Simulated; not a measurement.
Output of an unnamed-code run (abridged):

```
WARN the atoms were moved onto the symmetric positions of the space group found under crystal.symmetry.tolerance 1.0e-5 (fractional …
WARN basis.ecutwfc = 420 eV, the default
WARN dft: RAYON_NUM_THREADS=1 ignored (pool sized by the plan → 1); use --threads N
Pseudopotentials: kind: paw
Pseudopotential: I, paw, valence charge 17
Pseudopotential: Na, paw, valence charge 9
Crystal: 8 atoms, lattice volume = 523.846 Å³
Basis set: ecut = 420 eV, 10285 PW (Γ), exchange–correlation on 64×90×360 points (8 copies of the dense FFT grid, shifted against one another)
Bands: 63, of which v1, the nominal top of the filled ones, is band 52 counted from 1 (51 counted from 0)
Symmetry: 16 space group operations
Space group: P4/nmm (ITA 129), of the structure as read, at distance tolerance 8.1e-5 Å
k-points: 10 of 49
Initial density: superposition of atomic densities (neutral atoms: chi_scale 0, normalization atom), corrected by the library's trained network
Initial wavefunctions: pseudopotential atomic-orbital guess
Eigensolver: davidson
Functional: x = pbe(κ = 0.804, μ = 0.2195149727645171), c = pbe(β = 0.06672455060314922)
SCF iter   1: F=—  HF=-36007.266293 eV  |F-HF|=—  |Δ(HF+E_count)|=         —  Δρ=3.75e-4  dr2=1.54e-3  ethr=1.77e-3  ⟨swp⟩=13.0  Hψ=3220  notcnv=0
all-band conjugate gradients solve this SCF's bands
preconditioner: auto → Resta (q_TF=auto, 2.084 Å⁻¹)
SCF iter   2: F=—  HF=-36007.265987 eV  |F-HF|=—  |Δ(HF+E_count)|=   3.06e-4  Δρ=2.31e-4  dr2=6.37e-4  ethr=1.48e-6  ⟨swp⟩=3.2  Hψ=1451  notcnv=0  defer=4
SCF iter   3: F=—  HF=-36007.266381 eV  |F-HF|=—  |Δ(HF+E_count)|=   3.94e-4  Δρ=9.96e-5  dr2=1.06e-4  ethr=6.12e-7  ⟨swp⟩=3.0  Hψ=1147  notcnv=0  defer=4
SCF iter   4: F=—  HF=-36007.266470 eV  |F-HF|=—  |Δ(HF+E_count)|=   8.87e-5  Δρ=4.11e-5  dr2=1.25e-5  ethr=1.02e-7  ⟨swp⟩=2.0  Hψ=907  notcnv=0  defer=4
SCF iter   5: F=—  HF=-36007.266601 eV  |F-HF|=—  |Δ(HF+E_count)|=   1.31e-4  Δρ=1.55e-5  dr2=3.71e-6  ethr=1.20e-8  ⟨swp⟩=2.0  Hψ=1123  notcnv=0  defer=26
iter 6 met the thresholds in force, and the SCF goes on: an eigenvalue changes by 27.62 meV, over its tolerance of 10.00 meV (output.eigenvalues, Limitations)
SCF iter   6: F=-36007.266602 eV  HF=-36007.266602 eV  |F-HF|=2.92e-7  |Δ(HF+E_count)|=   4.74e-7  Δρ=3.44e-6  dr2=6.07e-8  ethr=9.62e-11  ⟨swp⟩=15.4  Hψ=3804  notcnv=0
SCF iter   7: F=-36007.266602 eV  HF=-36007.266602 eV  |F-HF|=2.82e-8  |Δ(HF+E_count)|=   2.89e-7  Δρ=7.36e-7  dr2=3.16e-9  ethr=5.83e-11  ⟨swp⟩=9.3  Hψ=2906  notcnv=0
SCF 1 converged in 7 iterations: F = -36007.266602 eV  dr2 = 3.16e-9
SCF converged after 7 iterations
an eigenvalue changed by more than its tolerance at an iteration that met the thresholds in force, so the SCF went on 1 time …
Free energy (F): -36007.266602 eV
Harris-Foulkes:  -36007.266602 eV  (|F-HF|=2.82e-8)
Internal energy: -36007.266602 eV  (E = F + TS)
E sigma→0 (E₀):  -36007.266602 eV
Fermi energy:    0.874170 eV
--- Per-component energies (eV) ---
  E_band       = -2888.454018
  E_kinetic    = 1239.300827
  E_local      = -66841.165383  (includes V_loc(G=0)·N_el)
  E_nonlocal   = 99.973057
  E_hartree    = 32580.908146
  E_xc         = -669.121072
  E_vxc        = -716.021160  (∫ρ·V_xc dr)
  E_paw        = -20321.446949  (= ΣΔE_a)
  E_vpaw       = -1832.362273  (= ΣTr[D̂ρ^β])
  E_aug_tail   = -0.000148  (compensation charges beyond the density's cutoff)
  E_ewald      = 17904.284921
  E_smearing   = -0.000000  (= −TS)
  E_closure    = 0.000000  (closes the sum)
  Σ components = -36007.266602   (vs F -36007.266602, Δ=0.00e0)
--- Forces (eV/Å), atoms counted from 1 ---
  atom   1  I      0.00000000     0.00000000    -0.00733801
  atom   2  I      0.00000000     0.00000000    -0.20089367
  atom   3  I      0.00000000     0.00000000     0.20089367
  atom   4  I      0.00000000     0.00000000     0.00733801
  atom   5  Na     0.00000000     0.00000000    -0.01359970
  atom   6  Na     0.00000000     0.00000000     0.11213991
  atom   7  Na     0.00000000     0.00000000    -0.11213991
  atom   8  Na     0.00000000     0.00000000     0.01359970
  max |Σ_I F_I| component: 1.04e-17 eV/Å
--- Stress (GPa, compression-positive) ---
        0.263606       0.000000       0.000000
        0.000000       0.263606       0.000000
        0.000000       0.000000       0.282677
  P = ⅓ Tr σ = 0.2700 GPa (2.700 kbar)
  The stress holds the Pulay correction. Without it, at fixed plane waves, as pw.x and ABINIT print it: P = 0.2645 GPa
--- Band table (eV; the first three rows and the last of 10) ---
  k-point 0: bands = ["-51.8749", "-51.8749", "-51.5086", "-51.5085", "-44.1508", "-44.1508", "-44.1470", "-44.1470", "-44.1308", "-44.1308", "-44.1301", "-44.1300", "-44.1289", "-44.1289", "-44.1289", "-44.1289", "-44.1268", "-44.1268", "-44.1266", [...]
  k-point 1: bands = ["-51.8749", "-51.8749", "-51.5086", "-51.5085", "-44.1508", "-44.1508", "-44.1470", "-44.1470", "-44.1308", "-44.1308", "-44.1301", "-44.1300", "-44.1289", "-44.1289", "-44.1289", "-44.1289", "-44.1268", "-44.1268", "-44.1266", [...]
  k-point 2: bands = ["-51.8749", "-51.8749", "-51.5086", "-51.5085", "-44.1508", "-44.1508", "-44.1469", "-44.1469", "-44.1308", "-44.1308", "-44.1301", "-44.1300", "-44.1289", "-44.1289", "-44.1289", "-44.1289", "-44.1268", "-44.1267", "-44.1267", [...]
  k-point 9: bands = ["-51.8748", "-51.8748", "-51.5085", "-51.5085", "-44.1508", "-44.1508", "-44.1467", "-44.1467", "-44.1307", "-44.1307", "-44.1301", "-44.1301", "-44.1289", "-44.1289", "-44.1289", "-44.1289", "-44.1268", "-44.1268", "-44.1267", [...]
```

The structure:

```xyz
8
Lattice="4.5186 0.0000 0.0000 -4.5186 4.5186 0.0000 0.0000 0.0000 25.6560" Properties=species:S:1:pos:R:3 pbc="T T T"
I      2.2593     2.2593    11.2186
I      0.0000     0.0000     8.0000
I      2.2593     2.2593    17.6560
I      0.0000     0.0000    14.4373
Na     0.0000     0.0000    11.2186
Na     2.2593     2.2593     8.0000
Na     0.0000     0.0000    17.6560
Na     2.2593     2.2593    14.4373
```

**Question.** What input produced this log?

**Answer.** Other spellings and defaults could give the same log, and not every line can be read from it. The input that was run (DFT, PBE, plane waves, default PAW files):

Unnamed-code input:
```yaml
crystal:
  lattice:
    - [4.518637, 0.000000, 0.000000]
    - [-4.518637, 4.518637, 0.000000]
    - [0.000000, 0.000000, 25.656000]
  atoms:
    - { symbol: I, position: [1.000000, 0.500000, 0.437270] }
    - { symbol: I, position: [0.000000, 0.000000, 0.311818] }
    - { symbol: I, position: [1.000000, 0.500000, 0.688182] }
    - { symbol: I, position: [0.000000, 0.000000, 0.562726] }
    - { symbol: Na, position: [0.000000, 0.000000, 0.437270] }
    - { symbol: Na, position: [1.000000, 0.500000, 0.311818] }
    - { symbol: Na, position: [0.000000, 0.000000, 0.688182] }
    - { symbol: Na, position: [1.000000, 0.500000, 0.562726] }
kpoints:
  mp_grid: { grid: [7, 7, 1] }
hamiltonian:
  xc: pbe
  pseudopotentials: { kind: paw }
scf:
  occupations: { method: fermi_dirac, width: 0.1 }
output:
  forces: true
  eigenvalues: true
  stress: true
```

The starting cell comes from a database of computed structures (which also holds hypothetical and non-ambient phases and stackings), without a prior relaxation at this level. The slab is cut from that crystal, and its faces are unrelaxed. Its lattice was rescaled in the plane by a random factor within 2.5 % of one. Spin-orbit coupling is off. Spin polarisation is off, though cut faces can carry moments; a gap of a slab can lie between surface states.

The unnamed code is a quantum-chemistry and plane-wave program.
